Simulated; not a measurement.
Cell and atoms of liquid or glassy (it is in mid-quench) Zr$_{16}$O$_{32}$: The frame is taken from the quench, at a set temperature of 1485 K (mean kinetic temperature of the ramp that ends there 1898 K), run with the CHGNet potential and a short-range wall. O atoms were pushed apart under 1.9 Å during the dynamics, to hinder bonds among them. The volume is set by the preparation, not predicted. It is a model cell: composition and starting density were chosen by hand, and all elements were melted together. The stretch lasted under a few ps.

```yaml
crystal:
  lattice:
    - [8.69164, 0.00000, 0.00000]
    - [0.00000, 8.69164, 0.00000]
    - [0.00000, 0.00000, 8.69164]
  atoms:
    - { symbol: Zr, position: [0.98692, 0.06398, 0.85235] }
    - { symbol: Zr, position: [0.82594, 0.75540, 0.58017] }
    - { symbol: Zr, position: [0.06427, 0.46694, 0.58349] }
    - { symbol: Zr, position: [0.21956, 0.89248, 0.54656] }
    - { symbol: Zr, position: [0.55517, 0.95805, 0.41861] }
    - { symbol: Zr, position: [0.88014, 0.12034, 0.48226] }
    - { symbol: Zr, position: [0.59179, 0.65209, 0.02605] }
    - { symbol: Zr, position: [0.28599, 0.62519, 0.28065] }
    - { symbol: Zr, position: [0.88372, 0.82849, 0.15920] }
    - { symbol: Zr, position: [0.66504, 0.10726, 0.09679] }
    - { symbol: Zr, position: [0.54388, 0.53888, 0.49085] }
    - { symbol: Zr, position: [0.41777, 0.21296, 0.75189] }
    - { symbol: Zr, position: [0.20462, 0.61910, 0.88302] }
    - { symbol: Zr, position: [0.14860, 0.23627, 0.27028] }
    - { symbol: Zr, position: [0.75976, 0.41587, 0.80322] }
    - { symbol: Zr, position: [0.29532, 0.96186, 0.06732] }
    - { symbol: O, position: [0.80029, 0.60948, 0.11914] }
    - { symbol: O, position: [0.99712, 0.55116, 0.80138] }
    - { symbol: O, position: [0.08533, 0.05595, 0.09527] }
    - { symbol: O, position: [0.82740, 0.23647, 0.98379] }
    - { symbol: O, position: [0.67380, 0.62606, 0.78516] }
    - { symbol: O, position: [0.81902, 0.95022, 0.96105] }
    - { symbol: O, position: [0.68507, 0.14406, 0.34087] }
    - { symbol: O, position: [0.11305, 0.66482, 0.45619] }
    - { symbol: O, position: [0.24744, 0.79673, 0.76308] }
    - { symbol: O, position: [0.38668, 0.73528, 0.00185] }
    - { symbol: O, position: [0.50894, 0.55403, 0.26535] }
    - { symbol: O, position: [0.39139, 0.07431, 0.57099] }
    - { symbol: O, position: [0.59001, 0.35381, 0.60684] }
    - { symbol: O, position: [0.11664, 0.09304, 0.46257] }
    - { symbol: O, position: [0.83134, 0.51231, 0.59088] }
    - { symbol: O, position: [0.96444, 0.22142, 0.68475] }
    - { symbol: O, position: [0.66719, 0.74613, 0.44102] }
    - { symbol: O, position: [0.39529, 0.70470, 0.53499] }
    - { symbol: O, position: [0.56946, 0.44288, 0.94964] }
    - { symbol: O, position: [0.22122, 0.49682, 0.09150] }
    - { symbol: O, position: [0.27065, 0.44044, 0.69401] }
    - { symbol: O, position: [0.08827, 0.76350, 0.09333] }
    - { symbol: O, position: [0.50051, 0.07289, 0.91305] }
    - { symbol: O, position: [0.91654, 0.91550, 0.35637] }
    - { symbol: O, position: [0.70101, 0.98329, 0.62005] }
    - { symbol: O, position: [0.36827, 0.85634, 0.31283] }
    - { symbol: O, position: [0.63211, 0.89082, 0.17134] }
    - { symbol: O, position: [0.98348, 0.90302, 0.64121] }
    - { symbol: O, position: [0.35491, 0.15188, 0.19367] }
    - { symbol: O, position: [0.28042, 0.39524, 0.38327] }
    - { symbol: O, position: [0.98036, 0.32090, 0.39391] }
    - { symbol: O, position: [0.21528, 0.08739, 0.85405] }
```

These are PBE, scalar-relativistic without spin-orbit coupling (plane waves to 420 eV, PAW) values and carry that method's errors. Sampling: one k-point at (1/4, 1/4, 1/4); Fermi-Dirac width 0.1 eV; no spin polarisation.

Q: What static pressure (without the ions' kinetic part) does the frame have on this sampling and cutoff?

A: -0.46 GPa

Q: Give the forces on the atoms.

A: 
```csv
atom,Fx,Fy,Fz
Zr1,0.02,0.84,0.52
Zr2,1.28,-0.35,3.29
Zr3,1.76,-1.70,-1.93
Zr4,-0.33,-1.64,1.37
Zr5,0.38,0.07,0.78
Zr6,0.41,-0.89,1.48
Zr7,2.20,-1.76,0.32
Zr8,-1.58,-1.89,-1.95
Zr9,0.79,-2.99,-2.15
Zr10,-0.58,1.39,-2.50
Zr11,-0.61,1.46,-0.21
Zr12,-1.44,0.26,-0.67
Zr13,-0.40,-2.49,1.96
Zr14,2.76,1.10,-0.79
Zr15,0.29,0.76,0.47
Zr16,-0.11,0.73,-0.82
O17,0.01,1.87,0.09
O18,-0.16,-0.33,0.17
O19,-1.02,1.06,1.11
O20,-0.19,0.23,-0.93
O21,0.39,2.72,-0.47
O22,-0.63,-0.77,1.02
O23,-0.30,-0.18,-1.12
O24,-1.05,0.37,0.51
O25,-0.72,1.69,-1.31
O26,-1.01,1.73,1.32
O27,0.25,0.28,-0.64
O28,0.62,-0.96,-0.07
O29,-0.12,-3.04,3.34
O30,1.31,-0.55,-1.48
O31,-0.57,0.56,-2.26
O32,-1.40,1.55,0.52
O33,-1.53,-0.43,-1.98
O34,0.32,-0.64,-0.09
O35,-0.36,-2.89,-0.43
O36,-0.11,-0.50,0.37
O37,0.29,-0.71,2.01
O38,2.42,0.18,-0.73
O39,0.73,0.75,1.17
O40,-0.97,0.49,2.08
O41,0.34,-0.13,-1.93
O42,-2.26,1.09,-0.93
O43,-0.38,0.47,0.32
O44,1.66,1.93,1.72
O45,1.34,-1.75,-0.47
O46,-0.76,1.08,0.68
O47,-2.17,1.01,0.13
O48,1.17,0.90,-0.95
```
(forces in eV/Å)
